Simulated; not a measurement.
Start of a relaxation of a one-dimensional Zn body, 11 atoms a period:

```yaml
crystal:
  lattice:
    - [14.00000, 0.00000, 0.00000]
    - [0.00000, 14.00000, 0.00000]
    - [0.00000, 0.00000, 9.02150]
  atoms:
    - { symbol: Zn, position: [0.59431, 0.50000, 0.00000] }
    - { symbol: Zn, position: [0.43502, 0.57275, 0.09091] }
    - { symbol: Zn, position: [0.48435, 0.40472, 0.18182] }
    - { symbol: Zn, position: [0.57903, 0.55204, 0.27273] }
    - { symbol: Zn, position: [0.40569, 0.52712, 0.36364] }
    - { symbol: Zn, position: [0.53804, 0.41244, 0.45455] }
    - { symbol: Zn, position: [0.53804, 0.58756, 0.54545] }
    - { symbol: Zn, position: [0.40569, 0.47288, 0.63636] }
    - { symbol: Zn, position: [0.57903, 0.44796, 0.72727] }
    - { symbol: Zn, position: [0.48435, 0.59528, 0.81818] }
    - { symbol: Zn, position: [0.43502, 0.42725, 0.90909] }
```

Level of theory: PBE (plane waves to 420 eV, PAW). Mesh 1×1×8. No spin polarisation. Periodic along z alone, with about 11 Å of vacuum beside it. A hypothetical model. Fermi–Dirac width 0.05 eV. Atoms and the period are free.

Task: What does it relax into, and how much energy is released?

Result: The free energy falls by 0.409 eV a period.

```yaml
crystal:
  lattice:
    - [14.00000, 0.00000, 0.00000]
    - [0.00000, 14.00000, 0.00000]
    - [0.00000, 0.00000, 8.73585]
  atoms:
    - { symbol: Zn, position: [0.60587, 0.50000, 0.00000] }
    - { symbol: Zn, position: [0.42750, 0.58145, 0.09092] }
    - { symbol: Zn, position: [0.48274, 0.39327, 0.18180] }
    - { symbol: Zn, position: [0.58873, 0.55823, 0.27275] }
    - { symbol: Zn, position: [0.39460, 0.53034, 0.36362] }
    - { symbol: Zn, position: [0.54277, 0.40194, 0.45457] }
    - { symbol: Zn, position: [0.54277, 0.59806, 0.54543] }
    - { symbol: Zn, position: [0.39460, 0.46966, 0.63638] }
    - { symbol: Zn, position: [0.58873, 0.44177, 0.72725] }
    - { symbol: Zn, position: [0.48274, 0.60673, 0.81820] }
    - { symbol: Zn, position: [0.42750, 0.41855, 0.90908] }
```
